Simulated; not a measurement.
**SiO₂ (C222₁, No. 20, 12 atoms in the cell; start mp-7648; a measured phase of this formula has another space group)**

The numbers are results of LDA (PAW), not measurements.

Settings: plane-wave cutoff 520 eV, 8×8×4 k mesh (along the axes of the cell as run), Fermi–Dirac smearing 0.01 eV, scalar-relativistic PAW data made under PBE.

Cell (relaxed at this level):

```cif
data_O8Si4
_chemical_formula_sum 'Si4 O8'
_space_group_name_H-M_alt 'P 1'
_space_group_IT_number 1
_cell_length_a 5.03657
_cell_length_b 5.03657
_cell_length_c 8.13249
_cell_angle_alpha 90.000
_cell_angle_beta 90.000
_cell_angle_gamma 121.839
loop_
_space_group_symop_operation_xyz
  'x, y, z'
loop_
_atom_site_label
_atom_site_type_symbol
_atom_site_fract_x
_atom_site_fract_y
_atom_site_fract_z
_atom_site_occupancy
Si1 Si 0.43372 0.76124 0.56280 1
Si2 Si 0.56628 0.23876 0.06280 1
Si3 Si 0.76124 0.43372 0.43720 1
Si4 Si 0.23876 0.56628 0.93720 1
O1 O 0.12984 0.56854 0.44781 1
O2 O 0.87016 0.43146 0.94781 1
O3 O 0.56854 0.12984 0.55219 1
O4 O 0.43146 0.87016 0.05219 1
O5 O 0.65389 0.34611 0.25000 1
O6 O 0.34611 0.65389 0.75000 1
O7 O 0.30113 0.30113 0.00000 1
O8 O 0.69887 0.69887 0.50000 1
```

For SiO₂ (C222₁, No. 20, 12 atoms in the cell; start mp-7648; a measured phase of this formula has another space group), the band gap is 5.56 eV (direct).

The computed numbers hold no vibrational or temperature effects.

A start named mp-… is a Materials Project structure, which need not be a measured phase.
